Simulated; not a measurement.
**A computed series for BaS: response to strain**

The reference is BaS in the rock salt structure (space group Fm-3m, No. 225; a = 6.4288 Å).

Strains are applied to the cell and any free atomic positions relax.

Method: PBE (PAW, no spin-orbit coupling).

Notes on the quantities. energy relative to the base: free energy F.

```csv
variant,pressure,energy relative to the base,band gap,smallest direct gap
base,-0.01 GPa,0 meV/atom,2.23 eV,2.35 eV
isotropic strain −3.00 %,4.67 GPa,+39 meV/atom,2.08 eV,2.14 eV
isotropic strain −2.50 %,3.75 GPa,+26 meV/atom,2.11 eV,2.18 eV
isotropic strain −2.00 %,2.89 GPa,+17 meV/atom,2.14 eV,2.22 eV
isotropic strain −1.00 %,1.34 GPa,+4.0 meV/atom,2.19 eV,2.29 eV
isotropic strain −0.50 %,0.64 GPa,+1.0 meV/atom,2.21 eV,2.32 eV
isotropic strain +0.50 %,-0.61 GPa,+1.0 meV/atom,2.25 eV,2.38 eV
isotropic strain +1.50 %,-1.69 GPa,+8.4 meV/atom,2.29 eV,2.43 eV
isotropic strain +2.00 %,-2.18 GPa,+15 meV/atom,2.31 eV,2.45 eV
isotropic strain +3.00 %,-3.04 GPa,+32 meV/atom,2.33 eV,2.49 eV
```

Stability against distortions was not tested.
